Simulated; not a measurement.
Response to strain and stress in C

Consider C (space group Cmcm, No. 63; a = 2.502 Å, b = 7.022 Å, c = 8.323 Å). Axes: x, y, z lie along a, b, c of the conventional cell.

Atoms relax in every strained cell; under biaxial strain the out-of-plane vector relaxes, under stress the whole cell.

The values are results of PBEsol (PAW; 420 eV plane waves; without spin-orbit coupling), not measurements.

Candidates:
(a) isotropic strain −3.63 %
(b) biaxial strain +1.64 %, plane normal [001]
(c) biaxial strain −0.15 %, plane normal [001]
(d) biaxial strain −3.63 %, plane normal [001]

Base values:

| Property | Result |
|---|---|
| Smallest direct gap | 3.51 eV |

Task: Order them by smallest direct gap, lowest first.

Result: (b) biaxial strain +1.64 %, plane normal [001] (3.37 eV), (c) biaxial strain −0.15 %, plane normal [001] (3.52 eV), (a) isotropic strain −3.63 % (3.67 eV), (d) biaxial strain −3.63 %, plane normal [001] (3.81 eV)

Each relaxation kept the symmetry of its starting cell; stability was not tested. The base is a generated model structure; C need not exist in this form.
